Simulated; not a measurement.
An input (DFT with PBE, PAW potentials and a 420 eV plane-wave cutoff, spin-orbit coupling left out, earlier PAW set):

Input:
```yaml
crystal:
  lattice:
    - [4.2142147053, 0, 0]
    - [0, 5.959799591, 0]
    - [0, 0, 17.1071073527]
  atoms:
    - { symbol: P, position: [0.75, 0.5, 0.4384142711] }
    - { symbol: In, position: [0.25, 0.25, 0.4384142711] }
    - { symbol: P, position: [1.25, 1, 0.5615857289] }
    - { symbol: In, position: [0.75, 0.75, 0.5615857289] }
basis: { ecutwfc: 420, ecutrho_ratio: 4, xc_grid: 2, fft_grid_basis: typed }
kpoints: { mp_grid: { grid: [8, 6, 1] } }
hamiltonian:
  xc: pbe
  dispersion: none
  pseudopotentials: { paw: { folder: ./paw }, kind: paw }
scf: { occupations: { method: fermi_dirac, width: 0.05 }, convergence: { dr2_threshold: 0.0000000004 } }
relax: { f_tol: 0.01, max_steps: 50 }
output: { forces: true, stress: true }
checkpoint: { write: state.ck, write_every: 1000 }
```

Task: Which symmetry and how many k-points will the program report, and about how many plane waves at Γ?

Result: Space group Pmn21 (ITA 31) with 4 operations, k-points 20 of 48, and 8361 plane waves at Γ.

No phonon test of stability was made. The cell was made from InP in the zinc blende structure (space group F-43m, No. 216) by this change: a free-standing slab of 2 layers (4 atoms, 2 a layer) is cut normal to [110], with 15 Å of vacuum and the in-plane cell held at bulk.
